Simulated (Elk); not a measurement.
Short convergence ladders for ZnS (R3m, 2 atoms in the cell)

```
CELL_PARAMETERS angstrom
      0.00000     2.71853     2.71853
      2.71853     0.00000     2.71853
      2.71853     2.71853     0.00000
ATOMIC_POSITIONS crystal
  Zn 0.00531 0.00531 0.00531
  S  0.25000 0.25000 0.25000
```

Base method: PBE, all-electron FP-LAPW, Elk's shipped species files, APW+lo basis with extra local orbitals in Elk 10.2.4.

Base settings: xctype = 20; rgkmax = 7.5; swidth = 0.000734986 Ha; ngridk = 4 4 4; gmaxvr = 16 1/bohr; nxlo = 2; lorbcnd = true; rmtscf = 0.89; lmaxi = 3; maxscl = 100.

**The k-point mesh**

Only quantities that move along the ladder and can be compared are tabulated.

| ngridk | free energy less the last step's (meV/atom) |
|---|---|
| 2 2 2 | 615.69 |
| 3 3 3 | 105.72 |
| 4 4 4 | 23.76 |
| 5 5 5 | 6.94 |
| 6 6 6 | 1.00 |
| 7 7 7 | 0.66 |
| 8 8 8 | 0.16 |
| 9 9 9 | 0.00 |

Coarsest ngridk that holds the free energy within 5 meV/atom of the last step, with all finer ones: 6 6 6; the step before is off by 6.9 meV/atom.

**Shifted k-point meshes**

In this ladder: vkloff = 0.5 0.5 0.5.

Only quantities that move along the ladder and can be compared are tabulated.

```csv
ngridk,free energy less the last step's (meV/atom)
2 2 2,10.14
3 3 3,-2.21
4 4 4,-0.12
6 6 6,0.41
7 7 7,-0.19
9 9 9,0.00
```

Coarsest ngridk that holds the free energy within 5 meV/atom of the last step, with all finer ones: 3 3 3; the step before is off by 10 meV/atom.

**The width of Fermi-Dirac smearing**

The mesh stays at the base's, so the ladder's end is converged at best in this setting alone.

Only quantities that move along the ladder and can be compared are tabulated.

```tsv
swidth	free energy less the last step's (meV/atom)
0.0367493 Ha	-216.49
0.0183747 Ha	-12.27
0.00734986 Ha	-0.08
0.00367493 Ha	0.00
```

Widest swidth that holds the free energy within 1 meV/atom of the last step, with all finer ones: 0.00734986 Ha; the step before is off by 12 meV/atom.

On the base run: the starting cell has typed, rounded lattice constants, without a prior relaxation at this level. Its lattice was rescaled by up to half a per cent. One atom was moved a little off its site on purpose. Values depend on the basis (sphere radii, cutoffs, local orbitals), which need not be converged.
